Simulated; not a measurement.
## Computed energies of defects, surfaces and adsorbates: Al (fcc)

Plane-wave PAW calculations with the program, its PAW set soft_1, cutoff 420 eV. The structures are at rest with PBE, within the held lattices; other levels are single points on them. Neutral cells; Fermi-Dirac smearing of at most 0.10 eV in the solids, energies taken to zero width. The lattices are those relaxed with PBE, so at other levels the solids can be strained, which adds to the spread. Larger cells are relaxed from a start prepared with the learned potential CHGNet, on a coarser mesh till forces fall under 0.03 eV/Å, which some starts already meet. A dispersion term (D3(BJ), or D4 for r2SCAN) was computed beside these levels and is taken off wherever the name lacks it. Space groups of crystals are read within 0.01 Å. Nuclei at rest; no vibrational terms. No structure search was made; lower ones may exist. The cells with an empty site were started from zero magnetic moments; no search over spin orders was made. Values are for these cell sizes. For some rows: mesh and cell size may move defect energies by 0.1 eV or more. For some rows a cell is symmetric and got no random move, so less symmetric positions weren't tried.

V_X is an empty X site, X_Y an X atom on a Y site, X_i an atom off the sites; brackets name the cell and the reservoirs that each value is measured against. V also stands for vanadium here: "2 V_Al" is one vanadium atom on an Al site plus one empty Al site, not two vacancies, and [V_Al] alone is a vanadium atom on an Al site. Beside Co_Al, V_Al is an empty Al site. "Amid 12 Al" describes the site in the perfect crystal: in the pairs 3.0 Å apart, one of the empty site's 12 neighbours is the Co or vanadium atom.

### Configurations in cells of Al (fcc) (eV)

Each row is the first configuration less the second in one cell.

```tsv
system	PBE	PBEsol	RPBE	LDA
Al:Co_Al + V_Al (V_Al amid 12 Al; 3.0 Å apart) less Al:Co_Al + V_Al (V_Al amid 12 Al; 3.9 Å apart)	0.04	0.03	0.04	0.02
Al:2 V_Al (V_Al amid 12 Al; 3.0 Å apart) less Al:2 V_Al (V_Al amid 12 Al; 4.0 Å apart)	0.33	0.33	0.34	0.33
```

With PBE the lowest row is Al:Co_Al + V_Al (V_Al amid 12 Al; 3.0 Å apart) less Al:Co_Al + V_Al (V_Al amid 12 Al; 3.9 Å apart) (0.04) and the highest Al:2 V_Al (V_Al amid 12 Al; 3.0 Å apart) less Al:2 V_Al (V_Al amid 12 Al; 4.0 Å apart) (0.33). PBEsol differs from PBE by -0.01 on average (median -0.01, two rows), most for Al:Co_Al + V_Al (V_Al amid 12 Al; 3.0 Å apart) less Al:Co_Al + V_Al (V_Al amid 12 Al; 3.9 Å apart) (-0.01). RPBE differs from PBE by 0.01 on average (median 0.01, two rows), most for Al:2 V_Al (V_Al amid 12 Al; 3.0 Å apart) less Al:2 V_Al (V_Al amid 12 Al; 4.0 Å apart) (0.01). LDA differs from PBE by -0.01 on average (median -0.01, two rows), most for Al:Co_Al + V_Al (V_Al amid 12 Al; 3.0 Å apart) less Al:Co_Al + V_Al (V_Al amid 12 Al; 3.9 Å apart) (-0.02).

### Defect reactions in Al (fcc) (eV)

Each row is products less reactants, the perfect crystal making up the balance.

```json
[
 {"system": "[Co_Al] → [Co_Al + V_Al; V_Al amid 12 Al; 3.0 Å apart]", "PBE": "0.69", "PBEsol": "0.83", "RPBE": "0.64", "LDA": "0.82"},
 {"system": "[V_Al] → [2 V_Al; V_Al amid 12 Al; 3.0 Å apart]", "PBE": "0.96", "PBEsol": "1.11", "RPBE": "0.90", "LDA": "1.11"}
]
```

With PBE the lowest row is [Co_Al] → [Co_Al + V_Al; V_Al amid 12 Al; 3.0 Å apart] (0.69) and the highest [V_Al] → [2 V_Al; V_Al amid 12 Al; 3.0 Å apart] (0.96). PBEsol differs from PBE by 0.15 on average (median 0.15, two rows), most for [V_Al] → [2 V_Al; V_Al amid 12 Al; 3.0 Å apart] (0.15). RPBE differs from PBE by -0.05 on average (median -0.05, two rows), most for [V_Al] → [2 V_Al; V_Al amid 12 Al; 3.0 Å apart] (-0.06). LDA differs from PBE by 0.14 on average (median 0.14, two rows), most for [V_Al] → [2 V_Al; V_Al amid 12 Al; 3.0 Å apart] (0.15).

### Uncharged defects in Al (fcc) (eV)

Each row is a formation energy against the perfect crystal and the reservoirs in brackets; V_Al is here a vanadium atom on an Al site, not a vacancy, and Co_Al a cobalt atom on an Al site.

```
system                        PBE  PBEsol   RPBE    LDA
--------------------------  -----  ------  -----  -----
V_Al (64 sites; V (bcc))    -0.54   -0.45  -0.61  -0.38
Co_Al (64 sites; Co (hcp))  -0.53   -0.39  -0.62  -0.33
```

PBEsol differs from PBE by 0.12 on average (median 0.12, two rows), most for Co_Al (64 sites; Co (hcp)) (0.14). RPBE differs from PBE by -0.08 on average (median -0.08, two rows), most for Co_Al (64 sites; Co (hcp)) (-0.09). LDA differs from PBE by 0.18 on average (median 0.18, two rows), most for Co_Al (64 sites; Co (hcp)) (0.20).
